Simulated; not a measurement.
N on monolayer 1H MoS2, one in a 3x3 cell, energies for each (79.0 Å²). Energies are against ½ N2(g), without zero-point or thermal terms; each row is named by its start.

All values below come from PBE (plane waves to 420 eV, PAW).

Model: 28-atom slab, 2x2x1 mesh, Fermi-Dirac 0.01 eV, dipole correction, 1 atoms held, the rest relaxed; each run with such symmetry as its start has; spin-polarised, no spin-orbit, no U, no dispersion correction.

A negative adsorption energy means that the adsorbate is more stable on the surface than in its reference. Starts that drift may end in the same place. Heights count from the host atoms within 0.3 Å of the top one.

```json
[
 {"starting site": "top S", "E_ads (eV)": "3.77", "height (Å)": "1.53", "nearest host atom (Å)": "S 1.53", "bonded to": "S", "change of the vacuum step (eV)": "0.60", "lateral drift (Å)": "0.0", "moment (μB)": "1.0"},
 {"starting site": "over Mo at depth 1.6 Å", "E_ads (eV)": "(withheld)", "height (Å)": "0.13", "nearest host atom (Å)": "S 1.59", "bonded to": "Mo + S", "change of the vacuum step (eV)": "0.06", "lateral drift (Å)": "0.8", "moment (μB)": "1.0"},
 {"starting site": "hollow S-S-S (the adsorbate is not bonded to the surface)", "E_ads (eV)": "5.26", "height (Å)": "2.94", "nearest host atom (Å)": "S 3.47", "bonded to": "none within bonding distance", "change of the vacuum step (eV)": "0.06", "lateral drift (Å)": "0.0", "moment (μB)": "3.0"},
 {"starting site": "bridge S-S (span 3.2 Å)", "E_ads (eV)": "4.75", "height (Å)": "1.16", "nearest host atom (Å)": "S 1.74", "bonded to": "2 S", "change of the vacuum step (eV)": "0.25", "lateral drift (Å)": "0.1", "moment (μB)": "1.0"}
]
```

Task: What belongs in the gap?

Result: 
- over Mo at depth 1.6 Å, E_ads (eV): 4.15
